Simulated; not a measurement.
(AlP)7/(BeTe)7 zinc blende (110) superlattice on AlP, space group Pmm2.

The geometry comes from a PBE relaxation.

```xyz
28
Lattice="3.8952 0.0000 0.0000 0.0000 5.5074 0.0000 0.0000 0.0000 27.8511" Properties=species:S:1:pos:R:3 pbc="T T T"
Al     0.0000     0.1465     0.0929
P      1.9476     1.4811    -0.0641
Al     1.9476     2.8226     1.9106
P      0.0000     4.1980     1.9594
Al     0.0000     0.0766     3.8958
P      1.9476     1.4545     3.8759
Al     1.9476     2.8260     5.8331
P      0.0000     4.2022     5.8331
Al     0.0000     0.0766     7.7705
P      1.9476     1.4545     7.7904
Al     1.9476     2.8226     9.7556
P      0.0000     4.1980     9.7069
Al     0.0000     0.1465    11.5734
P      1.9476     1.4811    11.7303
Be     1.9476     2.6087    13.5585
Te     0.0000     4.0461    13.7125
Be     0.0000    -0.0883    15.7205
Te     1.9476     1.3194    15.6726
Be     1.9476     2.6574    17.7168
Te     0.0000     4.0664    17.7351
Be     0.0000    -0.0930    19.7587
Te     1.9476     1.3150    19.7587
Be     1.9476     2.6574    21.8006
Te     0.0000     4.0664    21.7823
Be     0.0000    -0.0883    23.7969
Te     1.9476     1.3194    23.8448
Be     1.9476     2.6087    25.9589
Te     0.0000     4.0461    25.8049
```

Level of theory: PBE with spin-orbit coupling (plane waves to 420 eV, PAW).  Its k-point mesh 6×5×1, Fermi–Dirac width 0.01 eV.

Question: List the levels next to the gap at Γ of this cell's own (folded) zone, from the top of the valence band (the table ends after a fixed count of bands, which can cut a degenerate set).

Answer: 
```csv
band,E − E_v (eV)
v8,-0.636
v7,-0.636
v6,-0.307
v5,-0.307
v4,-0.300
v3,-0.300
v2,0.000
v1,0.000
c1,0.957
c2,0.957
c3,1.432
c4,1.432
c5,1.594
c6,1.594
c7,1.956
c8,1.956
```
